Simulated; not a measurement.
Start of a relaxation of wurtzite GaN, (10-10) cell, strained to ZnO +1.0% (held in plane at the lattice of ZnO strained by +1 %):

```
CELL_PARAMETERS angstrom
      3.31228     0.00000     0.00000
      0.00000     5.34674     0.00000
      0.00000     0.00000     5.45149
ATOMIC_POSITIONS crystal
  Ga 0.00000 0.00000 0.00000
  N  0.00000 0.37600 0.00000
  Ga 0.50000 0.50000 0.16667
  N  0.50000 0.87600 0.16667
  Ga 0.50000 0.00000 0.50000
  N  0.50000 0.37600 0.50000
  Ga 0.00000 0.50000 0.66667
  N  0.00000 0.87600 0.66667
```

Computed with PBE (plane waves to 420 eV, PAW). Scalar-relativistic, without spin–orbit coupling. Its k-point mesh 9×6×6, Fermi–Dirac width 0.01 eV.

Held fixed: cell quantities a, b, angles; free forces relaxed under 0.01 eV/Å.

**Question.** What does it relax into, and how much energy is released?

**Answer.** The energy falls by 0.033 eV, and the end has space group Cmc2_1, which the start had and the run cannot lower.

```
CELL_PARAMETERS angstrom
      3.31228     0.00000     0.00000
      0.00000     5.34674     0.00000
      0.00000     0.00000     5.49408
ATOMIC_POSITIONS crystal
  Ga 0.00000 0.00040 0.00088
  N  0.00000 0.37560 0.00414
  Ga 0.50000 0.50040 0.16579
  N  0.50000 0.87560 0.16253
  Ga 0.50000 0.00040 0.50088
  N  0.50000 0.37560 0.50414
  Ga 0.00000 0.50040 0.66579
  N  0.00000 0.87560 0.66253
```
